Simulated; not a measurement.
Formation energy of the localised charge states of Sb on the Si site (Sb_Si) in metastable alpha cristobalite (start: the Si site; 96-site cell, 2×2×2 shifted sampling) against the Fermi level, O-rich (Δμ(Si) = -8.35 eV, Δμ(Sb) = -3.92 eV, bounded by SbO2 (C2/c); only phases computed here count, gases as isolated molecules at 0 K). The numbers are results of PBE, PAW (plane waves to 420 eV), not measurements.

Charges with a result: +1, 0, −1. Others weren't obtained, and one of them could lie lower, also by skipping a charge.

Details: 96-site cell; 2×2×2 shifted k-points; host gap 5.51 eV; charged states image-corrected; no spin–orbit coupling; energies good to tenths of an eV; flagged in the runs: a doubtful potential alignment, a host whose relaxation on this sampling wasn't shown to rest, a strain field that reaches the edge of the cell.

| E_F − E_VBM (eV) | q = +1 | q = 0 | q = −1 |
|---|---|---|---|
| 0.00 | 0.17 | 1.92 | 4.59 |
| 0.69 | 0.86 | 1.92 | 3.90 |
| 1.38 | 1.55 | 1.92 | 3.21 |
| 2.07 | 2.23 | 1.92 | 2.52 |
| 2.76 | 2.92 | 1.92 | 1.83 |
| 3.45 | 3.61 | 1.92 | 1.15 |
| 4.13 | 4.30 | 1.92 | 0.46 |
| 4.82 | 4.99 | 1.92 | -0.23 |
| 5.51 | 5.68 | 1.92 | -0.92 |

Crossings of the lowest lines: (+1/0) at 1.75 eV; (0/−1) at 2.68 eV.
